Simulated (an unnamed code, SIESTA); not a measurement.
# Code comparison for Te3Au (P4/mmm, 4 atoms in the cell)

Self-consistent single point.

```xyz
4
Lattice="3.1026 0.0000 0.0000 0.0000 3.1026 0.0000 0.0000 0.0000 12.9395" Properties=species:S:1:pos:R:3 pbc="T T T"
Te     0.0000     0.0000     2.6201
Te     0.0000     0.0000    10.3194
Te     0.0000     0.0000     6.4697
Au     0.0000     0.0000     0.0000
```

Shared settings, as the unnamed code writes them: kpoints.mp_grid.grid = 7 7 2; magnetization.spin_orbit = true; scf.occupations.method = gaussian; scf.occupations.width = 0.1 eV. Potentials and cutoffs stand in the table.

```tsv
code	model	pressure without Pulay correction (GPa)	largest force (eV/Å)	cutoff
unnamed code	PBEsol with spin-orbit coupling, PAW files made with PBE	-1.85	0.133	default
SIESTA	GGA PBEsol with spin-orbit coupling, numerical atomic orbitals DZP, PseudoDojo PBEsol fully relativistic norm-conserving potentials (rewritten from UPF to PSML)	–	0.042	grid 300 Ry
```

A dash marks a value that a program does not give, or that is left out as unsure.

The spread over the programs that give each value: largest force within 0.091 eV/Å.

SIESTA uses small atom-centred bases, whose incompleteness enters pressures, forces and empty levels differently from a plane-wave cutoff.

The starting cell comes from a database of computed structures (which also holds hypothetical and non-ambient phases and stackings), without a prior relaxation at this level.

Left out of this page: Elk (with a known weakness of the program).

Keys are those of the unnamed code.
